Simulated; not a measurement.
Base system: Cu3N (space group Pm-3m, No. 221).

```cif
data_Cu3N
_chemical_formula_sum 'N1 Cu3'
_space_group_name_H-M_alt 'P 1'
_space_group_IT_number 1
_cell_length_a 3.82686
_cell_length_b 3.82686
_cell_length_c 3.82686
_cell_angle_alpha 90.000
_cell_angle_beta 90.000
_cell_angle_gamma 90.000
loop_
_space_group_symop_operation_xyz
  'x, y, z'
loop_
_atom_site_label
_atom_site_type_symbol
_atom_site_fract_x
_atom_site_fract_y
_atom_site_fract_z
_atom_site_occupancy
N1 N 0.00000 0.00000 0.00000 1
Cu1 Cu 0.50000 0.00000 0.00000 1
Cu2 Cu 0.00000 0.00000 0.50000 1
Cu3 Cu 0.00000 0.50000 0.00000 1
```

Method: PBE (plane waves to 420 eV, PAW, no spin-orbit coupling).

One change was made to it. Results:

```json
[
 {"quantity": "band gap", "base": "0.22 eV", "after": "zero"},
 {"quantity": "density", "base": "6.06 g/cm³", "after": "6.42 g/cm³"}
]
```

Task: What was done to the base?
(A) pressure 0.7 GPa
(B) pressure 7.5 GPa
(C) pressure −1 GPa
(D) pressure −2 GPa

Result: B, pressure 7.5 GPa. For comparison, the band gap in the other runs: pressure 0.7 GPa gives 0.20 eV; pressure −1 GPa gives 0.25 eV; pressure −2 GPa gives 0.28 eV.

Load acts through the strain it causes; cell and atoms are relaxed under it. No phonon test of stability was made. No other phases were tried under pressure. All final runs are without spin polarisation. Gaps under 0.05 eV, about the width of the smearing, are given as zero. A zero or small gap of Cu3N can be the functional's error rather than a property of the material.

The program is a code for electronic structure.
